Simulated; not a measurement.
The slab is Si(100) 2x1 dimer surface, one row of 4 dimers, 5 layers, bottom layer H-capped and fixed, every top atom capped by H; cell 7.7 x 15.3 Å; about 5 Å thick over the host's atoms, 24 atoms held; the lower dihydride is canted and the layers over it are shifted sideways by a few tenths of an Å, alike in all states. These are PBE-D3(BJ) (plane waves to 420 eV, PAW) values and carry that method's errors. Sampling: 2x1x1 k points. The slab states were run without spin polarisation. No spin-orbit coupling. No Hubbard U. Slab thickness, cell and mesh are as stated and are not converged limits. No zero-point or entropy terms are included. Each state was relaxed from one prepared geometry.

End state of this step: SiH4 reduces the fragment of WF6: H goes to W and F to Si. Atoms near the product:

```
atom     x (Å)   y (Å)   z (Å)
------  ------  ------  ------
Si(1)    1.680   4.430   7.633
Si(3)   -3.588   4.431   7.627
Si(5)    1.048   6.311   6.383
Si(7)   -2.965   6.330   6.395
H(30)    1.129   4.404   9.026
H(31)   -3.041   4.386   9.019
Si(32)   1.783   8.306   7.356
Si(34)  -3.591   8.304   7.469
W(a0)   -4.936   8.327   9.701
F(a2)   -4.727  10.137  10.008
F(a4)   -6.551   8.349  10.755
F(a5)   -4.733   6.529  10.078
F(a6)   -0.924   6.585   9.244
Si(d0)  -1.039   6.254  10.832
H(d1)   -3.208   8.330   9.627
H(d2)    0.277   5.744  11.301
H(d3)   -1.459   7.487  11.547
H(d4)   -2.077   5.195  10.977
```

### Question
What energy does it take to move SiH3F into the gas, one a cell, with the surface relaxed behind it, and what are its closest contacts before it leaves?

### Answer
0.37 eV. Its closest contacts to the rest of the cell: H(d4)...H(31) 2.33 Å, H(d3)...H(d1) 2.73 Å, H(d2)...H(30) 2.77 Å.
